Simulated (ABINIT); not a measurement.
```
HfPd
1.0
    3.30558     0.00000     0.00000
    0.00000     3.30558     0.00000
    0.00000     0.00000     3.30558
Hf Pd
1 1
Direct
  0.00000   0.00000   0.00000
  0.50000   0.50000   0.50000
```

Method: PBEsol, PAW (JTH v2.0 PBE PAW, files made for PBE) (plane waves; ABINIT 10.0.3).

The set-up and first iterations of an ABINIT log for HfPd (Pm-3m, 2 atoms in the cell):

```
 DATASET    1 : space group Pm -3 m (#221); Bravais cP (primitive cubic)

 DATASET    2 : space group Pm -3 m (#221); Bravais cP (primitive cubic)

 -outvars: echo values of preprocessed input variables --------
            acell      6.2466408830E+00  6.2466408830E+00  6.2466408830E+00 Bohr
             ecut      2.40000000E+01 Hartree
           getden1          0
           getden2          1
             iscf1         17
             iscf2         -2
              ixc     -116133
           jdtset        1    2
           kptopt1          1
           kptopt2         -5
         kptrlatt       10    0    0      0   10    0      0    0   10
          kptrlen1     6.24664088E+01
          kptrlen2     3.00000000E+01
            natom           2
            nband1         21
            nband2         25
           nbdbuf1          0
           nbdbuf2          2
           ndtset           2
           ndivsm1          0
   [... lines left out ...]
           tolwfr1     0.00000000E+00
           tolwfr2     1.00000000E-12
           tsmear      7.34986508E-03 Hartree
            typat      1  2
           useylm           1
             xred      0.0000000000E+00  0.0000000000E+00  0.0000000000E+00
                       5.0000000000E-01  5.0000000000E-01  5.0000000000E-01
            znucl       72.00000   46.00000

== DATASET  1 ==================================================================

 Real(R)+Recip(G) space primitive vectors, cartesian coordinates (Bohr,Bohr^-1):
 R(1)=  6.2466409  0.0000000  0.0000000  G(1)=  0.1600860  0.0000000  0.0000000
 R(2)=  0.0000000  6.2466409  0.0000000  G(2)=  0.0000000  0.1600860  0.0000000
 R(3)=  0.0000000  0.0000000  6.2466409  G(3)=  0.0000000  0.0000000  0.1600860
 Unit cell volume ucvol=  2.4374719E+02 bohr^3
 Angles (23,13,12)=  9.00000000E+01  9.00000000E+01  9.00000000E+01 degrees

 Coarse grid specifications (used for wave-functions):

 getcut: wavevector=  0.0000  0.0000  0.0000  ngfft=  30  30  30
         ecut(hartree)=     24.000   => boxcut(ratio)=   2.17773

 Fine grid specifications (used for densities):

 getcut: wavevector=  0.0000  0.0000  0.0000  ngfft=  40  40  40
         ecut(hartree)=     48.000   => boxcut(ratio)=   2.05318

   4.15094845E+03                                ecore*ucvol(ha*bohr**3)

_setup2: Arith. and geom. avg. npw (full set) are    1368.481    1368.461
--- !BeginCycle
solver: {iscf: 17, nstep: 60, nline: 4, wfoptalg: 10, }
tolerances: {tolvrs: 1.00E-12, }
...

     iter   Etot(hartree)      deltaE(h)  residm     nres2
 ETOT  1  -170.40331149768    -1.704E+02 6.938E+01 1.188E+02
 ETOT  2  -179.58107657925    -9.178E+00 2.243E-01 1.022E+02
 ETOT  3  -178.99536916585     5.857E-01 2.233E-01 2.053E+01
 ETOT  4  -178.97597769598     1.939E-02 1.114E-01 1.261E+01
 ETOT  5  -178.97307811934     2.900E-03 3.330E-02 9.526E+00
```

**Question.** How does the run end?

**Answer.** The self-consistent stage converges at step 32. The band-structure stage after it stops at its limit of 60 iterations with a largest residual of 3.838E-12 (the two highest bands, a buffer, aren't counted), a little above the very tight tolerance of 1E-12. So the run counts as unconverged by its own criterion, though the density is converged and the bands are usable. The log goes on:

```
   [... 23 lines left out ...]
 ETOT 29  -178.93064097137    -2.487E-11 2.732E-04 1.449E-09
 ETOT 30  -178.93064097138    -3.268E-12 4.111E-04 5.281E-11
 ETOT 31  -178.93064097137     9.663E-13 2.462E-04 5.848E-11
 ETOT 32  -178.93064097138    -2.842E-13 3.654E-04 6.448E-13
 At SCF step   32       nres2   =  6.45E-13 < tolvrs=  1.00E-12 =>converged.

 Cartesian components of stress tensor (hartree/bohr^3)
  sigma(1 1)=  1.26129983E-04  sigma(3 2)=  0.00000000E+00
  sigma(2 2)=  1.26129983E-04  sigma(3 1)=  0.00000000E+00
  sigma(3 3)=  1.26129983E-04  sigma(2 1)=  0.00000000E+00

 ----iterations are completed or convergence reached----

 reduced coordinates (array xred) for    2 atoms
       0.000000000000      0.000000000000      0.000000000000
       0.500000000000      0.500000000000      0.500000000000
 cartesian forces (eV/Angstrom) at end:
    1     -0.00000000000000    -0.00000000000000    -0.00000000000000
    2     -0.00000000000000    -0.00000000000000    -0.00000000000000
 frms,max,avg= 0.0000000E+00 0.0000000E+00   0.000E+00  0.000E+00  0.000E+00 e/A
 length scales=  6.246640883000  6.246640883000  6.246640883000 bohr
              =  3.305579985530  3.305579985530  3.305579985530 angstroms
   [... lines left out ...]
 Fermi (or HOMO) energy (hartree) =   0.16095   Average Vxc (hartree)=  -0.44669
total_energy        : -1.78930640641643E+02
-Cartesian components of stress tensor (GPa)         [Pressure= -3.7109E+00 GPa]
 Unit cell volume ucvol=  2.4374719E+02 bohr^3
   [... lines left out ...]
  7.21E-13  9.28E-13  9.23E-13  5.36E-13  5.94E-13  9.56E-13  7.16E-13  7.11E-12
   [... 6 lines left out ...]

 scprqt:  WARNING -
  nstep=   60 was not enough non-SCF iterations to converge;
  maximum residual=  3.838E-12 exceeds tolwfr=  1.000E-12

 ----iterations are completed or convergence reached----

 reduced coordinates (array xred) for    2 atoms
       0.000000000000      0.000000000000      0.000000000000
       0.500000000000      0.500000000000      0.500000000000

 Calculation completed.
```

The starting cell comes from a database of computed structures (which also holds hypothetical and non-ambient phases and stackings), without a prior relaxation at this level. The potentials were made for another functional than the one used.

The run was DFT, PBEsol, plane waves, PAW (JTH v2.0 PBE PAW, files made for PBE). Main settings of its input:

```
key                                            value
----------  ----------------------------------------
pseudos     [Hf.GGA_PBE-JTH.xml, Pd.GGA_PBE-JTH.xml]
ecut                                           24 Ha
pawecutdg                                      48 Ha
pawxcdev                                           0
ixc                                          -116133
occopt                                             7
tsmear                                        0.2 eV
ngkpt                                       10 10 10
nshiftk                                            1
shiftk                                         0 0 0
potentials                          JTH v2.0 PBE PAW
nband                                             21
```
